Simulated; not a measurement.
A structure of (C)4/(BN)16 zinc blende (110) superlattice on C off equilibrium:

```yaml
crystal:
  lattice:
    - [2.52547, 0.00000, 0.00000]
    - [0.00000, 3.57155, 0.00000]
    - [0.00000, 0.00000, 25.83192]
  atoms:
    - { symbol: C, position: [0.00000, 0.00000, 0.00000] }
    - { symbol: C, position: [0.50000, 0.25000, 0.00000] }
    - { symbol: C, position: [0.50000, 0.50000, 0.04888] }
    - { symbol: C, position: [0.00000, 0.75000, 0.04888] }
    - { symbol: C, position: [0.00000, 0.00000, 0.09777] }
    - { symbol: C, position: [0.50000, 0.25000, 0.09777] }
    - { symbol: C, position: [0.50000, 0.50000, 0.14665] }
    - { symbol: C, position: [0.00000, 0.75000, 0.14665] }
    - { symbol: B, position: [0.00000, 0.00000, 0.19623] }
    - { symbol: N, position: [0.50000, 0.25000, 0.19623] }
    - { symbol: B, position: [0.50000, 0.50000, 0.24651] }
    - { symbol: N, position: [0.00000, 0.75000, 0.24651] }
    - { symbol: B, position: [0.00000, 0.00000, 0.29679] }
    - { symbol: N, position: [0.50000, 0.25000, 0.29679] }
    - { symbol: B, position: [0.50000, 0.50000, 0.34707] }
    - { symbol: N, position: [0.00000, 0.75000, 0.34707] }
    - { symbol: B, position: [0.00000, 0.00000, 0.39735] }
    - { symbol: N, position: [0.50000, 0.25000, 0.39735] }
    - { symbol: B, position: [0.50000, 0.50000, 0.44763] }
    - { symbol: N, position: [0.00000, 0.75000, 0.44763] }
    - { symbol: B, position: [0.00000, 0.00000, 0.49790] }
    - { symbol: N, position: [0.50000, 0.25000, 0.49790] }
    - { symbol: B, position: [0.50000, 0.50000, 0.54818] }
    - { symbol: N, position: [0.00000, 0.75000, 0.54818] }
    - { symbol: B, position: [0.00000, 0.00000, 0.59846] }
    - { symbol: N, position: [0.50000, 0.25000, 0.59846] }
    - { symbol: B, position: [0.50000, 0.50000, 0.64874] }
    - { symbol: N, position: [0.00000, 0.75000, 0.64874] }
    - { symbol: B, position: [0.00000, 0.00000, 0.69902] }
    - { symbol: N, position: [0.50000, 0.25000, 0.69902] }
    - { symbol: B, position: [0.50000, 0.50000, 0.74930] }
    - { symbol: N, position: [0.00000, 0.75000, 0.74930] }
    - { symbol: B, position: [0.00000, 0.00000, 0.79958] }
    - { symbol: N, position: [0.50000, 0.25000, 0.79958] }
    - { symbol: B, position: [0.50000, 0.50000, 0.84986] }
    - { symbol: N, position: [0.00000, 0.75000, 0.84986] }
    - { symbol: B, position: [0.00000, 0.00000, 0.90014] }
    - { symbol: N, position: [0.50000, 0.25000, 0.90014] }
    - { symbol: B, position: [0.50000, 0.50000, 0.95042] }
    - { symbol: N, position: [0.00000, 0.75000, 0.95042] }
```

These are PBE (plane waves to 420 eV, PAW) values and carry that method's errors. Scalar-relativistic, without spin–orbit coupling. Its k-point mesh 9×7×1, Fermi–Dirac width 0.01 eV.

Q: What forces act on the atoms (eV/Å, in the order given), and what is the pressure?

A: 
```tsv
atom	Fx	Fy	Fz
C1	0.000	-0.103	0.147
C2	0.000	-1.144	0.390
C3	0.000	-0.094	0.221
C4	0.000	-0.294	-0.451
C5	0.000	-0.094	-0.221
C6	0.000	-0.294	0.451
C7	0.000	-0.103	-0.147
C8	0.000	-1.144	-0.390
B9	0.000	0.059	0.487
N10	0.000	1.175	0.014
B11	0.000	0.194	-0.005
N12	0.000	0.299	0.385
B13	0.000	-0.166	0.000
N14	0.000	0.036	-0.100
B15	0.000	-0.026	0.003
N16	0.000	0.075	0.036
B17	0.000	-0.073	0.000
N18	0.000	0.058	-0.012
B19	0.000	-0.058	0.000
N20	0.000	0.063	0.004
B21	0.000	-0.063	0.000
N22	0.000	0.061	-0.001
B23	0.000	-0.062	0.000
N24	0.000	0.062	0.001
B25	0.000	-0.062	0.000
N26	0.000	0.062	-0.001
B27	0.000	-0.063	0.000
N28	0.000	0.061	0.001
B29	0.000	-0.058	0.000
N30	0.000	0.063	-0.004
B31	0.000	-0.073	0.000
N32	0.000	0.058	0.012
B33	0.000	-0.026	-0.003
N34	0.000	0.075	-0.036
B35	0.000	-0.166	0.000
N36	0.000	0.036	0.100
B37	0.000	0.194	0.005
N38	0.000	0.299	-0.385
B39	0.000	0.059	-0.487
N40	0.000	1.175	-0.014
```

Pressure: 6.09 GPa.
